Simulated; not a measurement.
Starting structure for the (101) surface of TaAs in its 1x1 cell (cut with top plane As, bottom plane As), spacing of the two topmost planes 1.10 Å in the ideal cut (the bottom face is cut differently and has another spacing).

```yaml
crystal:
  lattice:
    - [3.46288, 0.00000, 0.00000]
    - [1.73144, 6.11777, 0.00000]
    - [0.00000, 0.00000, 28.50000]
  atoms:
    - { symbol: As, position: [0.19420, 0.61160, 0.28149] }
    - { symbol: Ta, position: [0.53989, 0.92022, 0.30104] }
    - { symbol: Ta, position: [0.80991, 0.38017, 0.33018] }
    - { symbol: As, position: [0.00428, 0.99145, 0.36890] }
    - { symbol: As, position: [0.27430, 0.45140, 0.39803] }
    - { symbol: Ta, position: [0.61999, 0.76002, 0.41758] }
    - { symbol: Ta, position: [0.89001, 0.21997, 0.44671] }
    - { symbol: As, position: [0.08438, 0.83125, 0.48543] }
    - { symbol: As, position: [0.35440, 0.29120, 0.51457] }
    - { symbol: Ta, position: [0.70009, 0.59983, 0.53412] }
    - { symbol: Ta, position: [0.97011, 0.05978, 0.56325] }
    - { symbol: As, position: [0.16447, 0.67105, 0.60197] }
    - { symbol: As, position: [0.43450, 0.13100, 0.63110] }
    - { symbol: Ta, position: [0.78019, 0.43963, 0.65065] }
    - { symbol: Ta, position: [0.05021, 0.89958, 0.67979] }
    - { symbol: As, position: [0.24457, 0.51085, 0.71851] }
```

All values below come from PBE (plane waves to 420 eV, PAW).

Model: 16-atom slab, As8Ta8, 12.5 Å thick at the start, 11x6x1 mesh, Fermi-Dirac 0.1 eV, dipole correction, all atoms relaxed; held to the part of the start's symmetry that mesh and held atoms allow; no spin, no spin-orbit, no U.

Which atoms move most when this structure relaxes, how far, and what energy is gained?

the energy falls by 0.36 eV. Moves over a fifth of the largest (Å, atoms counted from 1):

```tsv
atom	Δx	Δy	Δz
As16	0.00	0.19	0.14
Ta2	0.00	-0.17	0.15
Ta15	0.00	-0.12	-0.14
As1	0.00	-0.06	-0.10
Ta14	0.00	0.10	0.07
As13	0.00	0.05	0.06
As12	0.00	-0.02	-0.05
```

Path of the relaxation:

| step | E − E_final (eV) | largest force component (eV/Å) |
|---|---|---|
| 1 | 0.357 | 1.384 |
| 2 | 0.071 | 0.682 |
| 3 | 0.008 | 0.151 |
| 4 | 0.002 | 0.065 |
| 5 | 0.000 | 0.042 |
| 6 | 0.000 | 0.008 |
